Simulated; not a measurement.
Consider the following.

```yaml
crystal:
  lattice:
    - [3.64287, 0.00000, 0.00000]
    - [0.00000, 12.12961, 0.00000]
    - [0.00000, 0.00000, 6.32768]
  atoms:
    - { symbol: Te, position: [0.00000, 0.00000, 0.33409] }
    - { symbol: Sn, position: [0.50000, 0.00000, 0.83420] }
    - { symbol: Te, position: [0.50000, 0.50000, 0.16617] }
    - { symbol: Te, position: [0.00000, 0.50000, 0.66595] }
    - { symbol: S, position: [0.00000, 0.35907, 0.33104] }
    - { symbol: S, position: [0.50000, 0.35878, 0.83054] }
    - { symbol: S, position: [0.50000, 0.86227, 0.15785] }
    - { symbol: S, position: [0.00000, 0.86441, 0.68037] }
    - { symbol: S, position: [0.50000, 0.13773, 0.15785] }
    - { symbol: S, position: [0.00000, 0.13559, 0.68037] }
    - { symbol: S, position: [0.00000, 0.64093, 0.33104] }
    - { symbol: S, position: [0.50000, 0.64122, 0.83054] }
```

No spin polarisation.

Level of theory: DFT with PBE-D3(BJ), PAW potentials and a 420 eV plane-wave cutoff, without spin-orbit coupling, earlier PAW set. k-mesh 9×3×5 (Γ-centred); smearing 0.05 eV (Fermi–Dirac).

Predict the gap character and band gap.

The gap character (in this cell's own zone, which can be folded) comes out as indirect, Z–U (29 % along) → k = (1/3, 0, 0) in the run's primitive reciprocal basis and the band gap is 0.24 eV.

Each cell is one ordered arrangement of few atoms, which overstates ordering effects compared with a random alloy. Spin-orbit coupling, missing from the scalar runs, can matter with Te. No phonon test of stability was made. The cell is hypothetical: it was made from SnS2 in the MoS2-type structure (P6_3/mmc, trigonal-prismatic metal sites), not the octahedral layers of real SnS2, by putting Te on Sn sites: x(Te) = 0.75, 12 atoms, Pmm2. A zero or small gap of SnTe3S8 can be the functional's error rather than a property of the material.
